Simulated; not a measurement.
Consider ZrSiS in the PbFCl type structure (space group P4/nmm, No. 129; a model cell).

```xyz
6
Lattice="3.5159 0.0000 0.0000 0.0000 3.5159 0.0000 0.0000 0.0000 8.0300" Properties=species:S:1:pos:R:3 pbc="T T T"
Zr     1.7580     0.0000     2.1700
Zr     0.0000     1.7580     5.8600
S      1.7580     0.0000     4.9852
S      0.0000     1.7580     3.0448
Si     0.0000     0.0000     0.0000
Si     1.7580     1.7580     0.0000
```

Cartesian axes are those of the cell as printed.

Computed with PBE-D3(BJ) (PAW; 420 eV plane waves; scalar-relativistic without spin-orbit coupling).

Strains are applied to the cell and any free atomic positions relax.

One change was made to it. Results:

| quantity | base | after |
|---|---|---|
| energy relative to the base (free energy F) | 0 meV/atom | +8.6 meV/atom |
| pressure (mean of the normal stresses, compression positive) | 0.0 GPa | 5.1 GPa |

**Question.** Name the change that was made.
A. isotropic strain −1.13 %
B. isotropic strain +1.45 %
C. uniaxial strain ε_yy = −0.39 %
D. isotropic strain −2.07 %
E. tensor shear ε_yz = −1.82 %

**Answer.** A, isotropic strain −1.13 %. For comparison, the energy relative to the base in the other runs: uniaxial strain ε_yy = −0.39 % gives +0.2 meV/atom; tensor shear ε_yz = −1.82 % gives +6.3 meV/atom; isotropic strain +1.45 % gives +13 meV/atom; isotropic strain −2.07 % gives +30 meV/atom.

Without a gap, meshes like the base's 13×13×6 leave anisotropic stresses uncertain by several tenths of a GPa, and small strain energies with them. Whether these cells are dynamically stable was not tested. The final runs are not spin-polarised.
